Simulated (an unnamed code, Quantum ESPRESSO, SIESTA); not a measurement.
# Ni3Al (P1, 4 atoms in the cell) computed with different codes at matched settings

Self-consistent single point, at a second geometry (atoms moved at random). First geometry:

```yaml
crystal:
  lattice:
    - [3.57000, 0.00000, 0.00000]
    - [0.00000, 3.57000, 0.00000]
    - [0.00000, 0.00000, 3.57000]
  atoms:
    - { symbol: Al, position: [0.00000, 0.00000, 0.00000] }
    - { symbol: Ni, position: [0.00000, 0.50000, 0.50000], spin: 0.5 }
    - { symbol: Ni, position: [0.50000, 0.00000, 0.50000], spin: 0.5 }
    - { symbol: Ni, position: [0.50000, 0.50000, 0.00000], spin: 0.5 }
```
(The spins are starting values, not results.)

Second geometry:
```
CELL_PARAMETERS angstrom
      3.57000     0.00000     0.00000
      0.00000     3.57000     0.00000
      0.00000     0.00000     3.57000
ATOMIC_POSITIONS crystal
  Al 0.99034 0.98467 0.99570
  Ni 0.01494 0.49954 0.49941
  Ni 0.50200 0.00421 0.50394
  Ni 0.49273 0.51158 0.00095
```
Moments meant for the start (each program seeds them in its own way; μB, in the order of the atoms Al Ni Ni Ni): 0.0 0.5 0.5 0.5.

Shared settings, as the unnamed code writes them: kpoints.mp_grid.grid = 7 7 7; scf.occupations.method = gaussian; scf.occupations.width = 0.136 eV. Potentials and cutoffs stand in the table.

```json
[
 {"code": "SIESTA", "model": "GGA PBE, numerical atomic orbitals TZP, PseudoDojo PBE standard norm-conserving potentials (rewritten from UPF to PSML)", "ΔF from the first geometry (meV/atom)": "12.8", "pressure (GPa)": "-2.12", "largest force (eV/Å)": "0.685", "size of the net moment (μB/atom)": "0.19", "cutoff": "grid 400 Ry"},
 {"code": "unnamed code", "model": "PBE, default PAW files", "ΔF from the first geometry (meV/atom)": "12.0", "pressure (GPa)": "0.00", "largest force (eV/Å)": "0.609", "size of the net moment (μB/atom)": "0.19", "cutoff": "default"},
 {"code": "Quantum ESPRESSO", "model": "PBE, PSlibrary ultrasoft (PBE) pseudopotentials", "ΔF from the first geometry (meV/atom)": "12.3", "pressure (GPa)": "-0.53", "largest force (eV/Å)": "0.620", "size of the net moment (μB/atom)": "0.16", "cutoff": "50 Ry"}
]
```

Size of the force on each atom (eV/Å): Sizes of forces hide their directions.

```csv
code,Al1,Ni2,Ni3,Ni4
SIESTA,0.685,0.550,0.191,0.628
unnamed code,0.609,0.534,0.180,0.591
Quantum ESPRESSO,0.620,0.547,0.184,0.603
```

On the unnamed code's run: the magnetic order is the one reached from the typed start; others were not searched systematically.

The spread over the programs that give each value: ΔF from the first geometry within 0.8 meV/atom; pressure within 2.12 GPa; largest force within 0.076 eV/Å; size of the net moment within 0.03 μB/atom.

SIESTA uses small atom-centred bases, whose incompleteness enters pressures, forces and empty levels differently from a plane-wave cutoff. The unnamed code's pressure is given at a fixed set of plane waves, as the other plane-wave codes print theirs; with its correction for the finite basis it is 0.06 GPa. In the pressure, SIESTA (by 1.85) lies more than 1 GPa from the median of the plane-wave programs.

The starting cell has typed, rounded lattice constants, without a prior relaxation at this level. For this run, on top of that: atoms moved at random.

Keys are those of the unnamed code.
